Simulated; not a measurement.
**CsPbCl3, response to strain**

The reference is CsPbCl3 in the cubic perovskite structure (space group Pm-3m, No. 221).

```
CELL_PARAMETERS angstrom
      5.73561     0.00000     0.00000
      0.00000     5.73561     0.00000
      0.00000     0.00000     5.73561
ATOMIC_POSITIONS crystal
  Cs 0.00000 0.00000 0.00000
  Pb 0.50000 0.50000 0.50000
  Cl 0.50000 0.00000 0.50000
  Cl 0.00000 0.50000 0.50000
  Cl 0.50000 0.50000 0.00000
```

Cartesian axes are those of the cell as printed.

Strains are applied to the cell and any free atomic positions relax; under biaxial strain the out-of-plane vector relaxes too.

The values are results of DFT with PBE, PAW potentials and a 420 eV plane-wave cutoff, without spin-orbit coupling, not measurements.

```json
[
 {"biaxial strain, plane normal [001], relaxed out of plane (%)": "-3", "band gap (eV)": "1.80"},
 {"biaxial strain, plane normal [001], relaxed out of plane (%)": "-2.4", "band gap (eV)": "1.89"},
 {"biaxial strain, plane normal [001], relaxed out of plane (%)": "-1.8", "band gap (eV)": "1.98"},
 {"biaxial strain, plane normal [001], relaxed out of plane (%)": "-1.2", "band gap (eV)": "?"},
 {"biaxial strain, plane normal [001], relaxed out of plane (%)": "-0.6", "band gap (eV)": "2.14"},
 {"biaxial strain, plane normal [001], relaxed out of plane (%)": "0", "band gap (eV)": "2.21"}
]
```

Question: Fit E_g = E₀ + Dε (ε in %) to the rows shown and predict the withheld row.

Answer: Least squares on the printed values gives E₀ = 2.22 eV, D = 137 meV per % of strain (largest residual 0.01 eV); this predicts 2.05 eV, and the run gives 2.06 eV, in agreement.

With Pb present, leaving out spin-orbit coupling can change the band edges. No phonon test of stability was made. Many cubic perovskites are stable only at high temperature; tilts and polar distortions were not tested. This is not the structure that CsPbCl3 has at room temperature and ambient pressure.
